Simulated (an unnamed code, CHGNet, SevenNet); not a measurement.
How the enthalpy of formation of ZnCl2 (I-42d, No. 122) moves with the method

No measured value is used here.

| level (code) | value (eV/atom) |
|---|---|
| CHGNet 0.3.0 | -1.546 |
| SevenNet-0 | -1.241 |
| SevenNet-l3i5 | -1.191 |
| LDA (unnamed code) | -1.301 |
| PBE (unnamed code) | -1.195 |
| PBEsol (unnamed code) | -1.186 |
| PBE-D3(BJ) (unnamed code) | -1.228 |
| PBE-D4 (unnamed code) | -1.256 |

CHGNet 0.3.0, SevenNet-0, SevenNet-l3i5: a reference is a gas molecule, outside the model's training data. CHGNet 0.3.0: the energies of CHGNet 0.3.0 can hold anion corrections fitted to measured formation enthalpies. Each level is taken at its own relaxed cell, except PBE-D4, which is taken at the PBE-D3(BJ) cell. The unnamed code's density-functional and Hartree–Fock values are scalar-relativistic unless marked +SOC, with PAW data made under PBE.

Machine-learned potentials (CHGNet 0.3.0, SevenNet-0, SevenNet-l3i5) are trained on DFT data: a solid inside that data is no test of them.

The unnamed code is a quantum-chemistry and plane-wave program.
